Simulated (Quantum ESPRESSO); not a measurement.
**Quantum ESPRESSO run on Ge2Mo (Pnma, 12 atoms in the cell): self-consistent single point**

Level of theory: PBEsol, PSlibrary PAW (PBE) pseudopotentials (plane waves; Quantum ESPRESSO 7.5).

Input:

```fortran
&control
  calculation = 'scf',
  prefix = 'Ge2Mo',
  outdir = './out',
  pseudo_dir = './',
  tprnfor = .true.,
  tstress = .true.,
/
&system
  ibrav = 8,
  A = 6.40052800,
  B = 3.48964200,
  C = 8.64784200,
  nat = 12,
  ntyp = 2,
  ecutwfc = 55,
  ecutrho = 330,
  occupations = 'smearing',
  smearing = 'marzari-vanderbilt',
  degauss = 0.0147,
  input_dft = 'pbesol',
/
&electrons
  conv_thr = 1.0d-9,
  mixing_beta = 0.3,
/
ATOMIC_SPECIES
Ge    72.6300  Ge.pbe-n-kjpaw_psl.1.0.0.UPF
Mo    95.9500  Mo.pbe-spn-kjpaw_psl.1.0.0.UPF
ATOMIC_POSITIONS bohr
Ge   11.32816454    1.64861691    6.02319045
Ge    0.76708044    4.94585074   10.31886249
Ge    6.81470292    4.94585074   14.19421693
Ge    5.28054205    1.64861691    2.14783602
Ge    7.68386723    4.94585074    7.51146122
Ge    4.41137775    1.64861691    8.83059173
Ge   10.45900023    1.64861691   15.68248769
Ge    1.63624474    4.94585074    0.65956526
Mo    3.02514172    1.64861691   13.54870584
Mo    9.07010325    4.94585074    2.79334711
Mo    3.02248077    4.94585074    5.37767936
Mo    9.07276421    1.64861691   10.96437359
K_POINTS automatic
4 7 3  0 0 0
```

Output (repeated stretches shortened):

```
     file Mo.pbe-spn-kjpaw_psl.1.0.0.UPF: wavefunction(s)  4S 4D renormalized
     G-vector sticks info
     --------------------
     sticks:   dense  smooth     PW     G-vecs:    dense   smooth      PW
     Sum        2087    1403    407               131849    71895   10947

     bravais-lattice index     =            8
     lattice parameter (alat)  =      12.0952  a.u.
     unit-cell volume          =    1303.4700 (a.u.)^3
     number of atoms/cell      =           12
     number of atomic types    =            2
     number of electrons       =        88.00
     number of Kohn-Sham states=           53
     kinetic-energy cutoff     =      55.0000  Ry
     charge density cutoff     =     330.0000  Ry
     scf convergence threshold =      1.0E-09
     mixing beta               =       0.3000
     number of iterations used =            8  plain     mixing
     Exchange-correlation= PBESOL
                           (   1   4  10   8   0   0   0)

     crystal axes: (cart. coord. in units of alat)
               a(1) = (   1.000000   0.000000   0.000000 )
               a(2) = (   0.000000   0.545212   0.000000 )
               a(3) = (   0.000000   0.000000   1.351114 )

     reciprocal axes: (cart. coord. in units 2 pi/alat)
               b(1) = (  1.000000  0.000000  0.000000 )
               b(2) = (  0.000000  1.834150  0.000000 )
               b(3) = (  0.000000  0.000000  0.740130 )

     ./Ge.pbe-n-kjpaw_psl.1.0.0.UPF
     Pseudo is Projector augmented-wave + core cor, Zval =  4.0
     Shape of augmentation charge: PSQ
     Using radial grid of 1207 points,  4 beta functions with:
     Q(r) pseudized with 0 coefficients

     ./Mo.pbe-spn-kjpaw_psl.1.0.0.UPF
     Pseudo is Projector augmented-wave + core cor, Zval = 14.0
     Shape of augmentation charge: PSQ
     Using radial grid of 1229 points,  6 beta functions with:
     Q(r) pseudized with 0 coefficients

     atomic species   valence    mass     pseudopotential
     Ge                4.00    72.63000     Ge( 1.00)
     Mo               14.00    95.95000     Mo( 1.00)

      8 Sym. Ops., with inversion, found ( 6 have fractional translation)

   Cartesian axes

     site n.     atom                  positions (alat units)
         1        Ge     tau(   1) = (   0.9365800   0.1363029   0.4979800  )
         2        Ge     tau(   2) = (   0.0634200   0.4089087   0.8531338  )
         3        Ge     tau(   3) = (   0.5634200   0.4089087   1.1735370  )
         4        Ge     tau(   4) = (   0.4365800   0.1363029   0.1775769  )
         5        Ge     tau(   5) = (   0.6352800   0.4089087   0.6210260  )
         6        Ge     tau(   6) = (   0.3647200   0.1363029   0.7300879  )
         7        Ge     tau(   7) = (   0.8647200   0.1363029   1.2965829  )
         8        Ge     tau(   8) = (   0.1352800   0.4089087   0.0545310  )
         9        Mo     tau(   9) = (   0.2501100   0.1363029   1.1201680  )
        10        Mo     tau(  10) = (   0.7498900   0.4089087   0.2309459  )
        11        Mo     tau(  11) = (   0.2498900   0.4089087   0.4446110  )
        12        Mo     tau(  12) = (   0.7501100   0.1363029   0.9065028  )

     number of k points=    24  Marzari-Vanderbilt smearing, width (Ry)=  0.0147
                       cart. coord. in units 2pi/alat
        k(    1) = (   0.0000000   0.0000000   0.0000000), wk =   0.0238095
        k(    2) = (   0.0000000   0.0000000   0.2467100), wk =   0.0476190
        k(    3) = (   0.0000000   0.2620215   0.0000000), wk =   0.0476190
   [... 21 lines left out ...]

     Dense  grid:   131849 G-vectors     FFT dimensions: (  72,  40,  96)

     Smooth grid:    71895 G-vectors     FFT dimensions: (  60,  32,  80)

     Initial potential from superposition of free atoms

     starting charge      87.9906, renormalised to      88.0000

     Self-consistent Calculation

     iteration #  1     ecut=    55.00 Ry     beta= 0.30
     Davidson diagonalization with overlap
     ethr =  1.00E-02,  avg # of iterations =  2.0

     Threshold (ethr) on eigenvalues was too large:
     Diagonalizing with lowered threshold

     Davidson diagonalization with overlap
     ethr =  4.06E-04,  avg # of iterations =  1.8

     total energy              =   -2727.22000126 Ry
     estimated scf accuracy    <       0.34085202 Ry

     iteration #  2     ecut=    55.00 Ry     beta= 0.30
     Davidson diagonalization with overlap
     ethr =  3.87E-04,  avg # of iterations =  2.3

     total energy              =   -2727.26228882 Ry
     estimated scf accuracy    <       0.10113202 Ry

     iteration #  3     ecut=    55.00 Ry     beta= 0.30
     Davidson diagonalization with overlap
     ethr =  1.15E-04,  avg # of iterations =  1.1

     total energy              =   -2727.25090935 Ry
     estimated scf accuracy    <       0.03515895 Ry

   [... 10 blocks of this kind left out ...]

     iteration # 14     ecut=    55.00 Ry     beta= 0.30
     Davidson diagonalization with overlap
     ethr =  1.56E-12,  avg # of iterations =  4.1

     total energy              =   -2727.25638666 Ry
     estimated scf accuracy    <          4.6E-09 Ry

     iteration # 15     ecut=    55.00 Ry     beta= 0.30
     Davidson diagonalization with overlap
     ethr =  1.56E-12,  avg # of iterations =  2.2

     End of self-consistent calculation

          k = 0.0000 0.0000 0.0000 (  8993 PWs)   bands (ev):

   -47.8109 -47.8105 -47.8052 -47.8050 -22.0372 -22.0300 -21.9853 -21.9822
   -21.9584 -21.9449 -21.9290 -21.9267 -21.9206 -21.9200 -21.9180 -21.9178
    -0.0592   1.0918   3.0231   3.1990   3.4919   3.7347   5.7214   6.2919
     8.0285   8.6838   8.7631   9.4296   9.6129  10.0908  10.1726  10.5930
    10.9244  10.9284  11.0643  11.2958  11.4946  11.5274  11.8217  11.9746
    12.1978  12.3461  12.4766  12.5967  12.8166  13.1781  13.5543  13.9712
    14.4008  15.4022  15.4531  15.7481  15.9488

          k = 0.0000 0.0000 0.2467 (  8970 PWs)   bands (ev):

   -47.8109 -47.8106 -47.8049 -47.8049 -22.0354 -22.0318 -21.9844 -21.9828
   -21.9550 -21.9483 -21.9285 -21.9273 -21.9205 -21.9202 -21.9179 -21.9178
     0.1495   0.6884   3.3029   3.3114   3.5337   3.6521   5.6977   6.1339
     7.9895   8.2518   8.8671   9.2915  10.0967  10.3396  10.3755  10.6857
    10.8943  10.9405  11.0454  11.1779  11.3493  11.3633  11.4998  11.8321
    12.0147  12.2113  12.8778  13.0140  13.0970  13.5907  13.6511  14.3047
    14.4446  14.8310  15.0181  15.1455  15.5881

   [... 22 blocks of this kind left out ...]

     the Fermi energy is    12.9144 ev

!    total energy              =   -2727.25638666 Ry
     estimated scf accuracy    <          3.0E-10 Ry
     smearing contrib. (-TS)   =       0.00012034 Ry
     internal energy E=F+TS    =   -2727.25650700 Ry

     The total energy is F=E-TS. E is the sum of the following terms:
     one-electron contribution =    -166.68043919 Ry
     hartree contribution      =     131.94071029 Ry
     xc contribution           =    -130.46598493 Ry
     ewald contribution        =    -470.92461328 Ry
     one-center paw contrib.   =   -2091.12617989 Ry

     convergence has been achieved in  15 iterations

     Forces acting on atoms (cartesian axes, Ry/au):

     atom    1 type  1   force =     0.00334638    0.00000000   -0.00389609
     atom    2 type  1   force =    -0.00334638    0.00000000    0.00389609
     atom    3 type  1   force =    -0.00334638    0.00000000   -0.00389609
     atom    4 type  1   force =     0.00334638    0.00000000    0.00389609
     atom    5 type  1   force =     0.00144399    0.00000000   -0.00140406
     atom    6 type  1   force =    -0.00144399    0.00000000    0.00140406
     atom    7 type  1   force =    -0.00144399    0.00000000   -0.00140406
     atom    8 type  1   force =     0.00144399    0.00000000    0.00140406
     atom    9 type  2   force =    -0.00031130   -0.00000000   -0.00316007
     atom   10 type  2   force =     0.00031130    0.00000000    0.00316007
     atom   11 type  2   force =     0.00031130    0.00000000   -0.00316007
     atom   12 type  2   force =    -0.00031130   -0.00000000    0.00316007

     Total force =     0.012731     Total SCF correction =     0.000007

          total   stress  (Ry/bohr**3)                   (kbar)     P=      -58.71
  -0.00038549   0.00000000   0.00000000          -56.71        0.00        0.00
   0.00000000  -0.00040605   0.00000000            0.00      -59.73        0.00
   0.00000000   0.00000000  -0.00040576            0.00        0.00      -59.69

   JOB DONE.
```

The run converged in 15 iterations.

The starting cell comes from a database of computed structures (which also holds hypothetical and non-ambient phases and stackings), without a prior relaxation at this level. Its lattice was rescaled by a random factor within 2.5 % of one. Spin polarisation is off. With a pressure of about -6 GPa the cell is away from its equilibrium volume at this level.

Cost on one core of a shared machine: roughly 6 min.
